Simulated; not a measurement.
We consider KNbO₃ (model structure, started from the tetragonal perovskite type, P4mm, No. 99, 5 atoms in the cell; like a known high-temperature phase), described by LDA (PAW).

Numerical settings: plane-wave cutoff 520 eV, 8×8×8 k mesh, Fermi–Dirac smearing 0.01 eV, no spin polarisation, scalar-relativistic PAW data made under PBE.

Cell (relaxed at this level):

Space group P4mm (No. 99); a = b = 3.9429 Å, c = 3.9950 Å, α = β = γ = 90.00°

| atom | site | symmetry | x | y | z |
|---|---|---|---|---|---|
| Nb | 1b | 4mm | 0.5000 | 0.5000 | 0.4425 |
| K | 1a | 4mm | 0.0000 | 0.0000 | 0.9312 |
| O | 1b | 4mm | 0.5000 | 0.5000 | 0.9116 |
| O | 2c | 2mm. | 0.0000 | 0.5000 | 0.4103 |

**Question.** What does this level give for the band gap and bulk modulus?

**Answer.** 
band gap: 1.58 eV (on the SCF k mesh)
bulk modulus: 170 GPa

Note: the bulk modulus is −V dP/dV from two relaxed cells at ±2 % in volume; held by symmetry at 0 K, a high-temperature phase can be a saddle point.

Spin–orbit coupling is not included.

The result took roughly 2.4 core-minutes.

A model structure was made by putting elements into a prototype or built by hand; here it ended with the formula and space group of a phase in our tables.

The program is an electronic-structure code.
